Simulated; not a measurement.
Worked sum: surface energy of the Ta2ZnN(0001) slab, the mean of its two faces

Consider the surface energy of the Ta2ZnN(0001) slab, the mean of its two faces. Reaction: 2 Ta2ZnN (P6₃/mmc) → cell A.

A: a slab of Ta2ZnN (P6₃/mmc) cut along (0001), 8 atoms, hexagonal cell of 3.08 Å (8.2 Å²), symmetry P3m1 within 0.02 Å, 11.4 Å thick under 16 Å of vacuum, in-plane vectors held at the crystal's; planes from bottom to top: (Zn | Ta | N | Ta) × 2, its two faces unlike (dipole correction applied); all atoms within 0.5 Å of the crystal's sites, in a cell too small to show a reconstruction; the host is a structure built by hand that this text hasn't matched to a measured one; spin state with PBE: run without spin.

Method: PAW, neutral cells at 0 K with nuclei at rest, on structures from PBE. The program runs with its default PAW set. Other levels take these structures. The lattices are those relaxed with PBE, so at other levels the solids can be strained, which adds to the spread. The r2SCAN runs included a D4 dispersion term, which is taken off here; the PBEsol runs had none. Spin-orbit coupling is left out.

Total energies of the cells in eV, at zero smearing width. They compare only within one column; the weights balance every element.

```csv
cell,atoms,weight,r2SCAN,PBEsol
A: Ta2ZnN(0001) slab,8,+1,-47200.60312,-46547.31184
Ta2ZnN (P6₃/mmc),8,−1,-47202.63427,-46549.38457
```

r2SCAN: (-47200.60312) − (-47202.63427) = 2.0312 eV; dividing by 2 × 8.234 Å² and converting at 16.022 J/m² per eV/Å² gives 1.98 J/m².

PBEsol: (-46547.31184) − (-46549.38457) = 2.0727 eV; dividing by 2 × 8.234 Å² and converting at 16.022 J/m² per eV/Å² gives 2.02 J/m².
